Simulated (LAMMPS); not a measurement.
Size series of Ge (diamond structure), shape film, axis or normal [111]: energies at 0 K of the shapes as cut and relaxed, without annealing. The films are periodic in the plane, with the same lateral cell of about 32 × 28 Å throughout, so the atom count grows with the thickness alone (nominally 12, 20 and 30 Å).

Method: classical MD, pair style tersoff, file SiCGe.tersoff (SiCGe.tersoff-Si(D)-Ge); code LAMMPS.

```
atoms  energy above bulk
-----  -----------------
384        0.301 eV/atom
768        0.151 eV/atom
1152       0.101 eV/atom
```
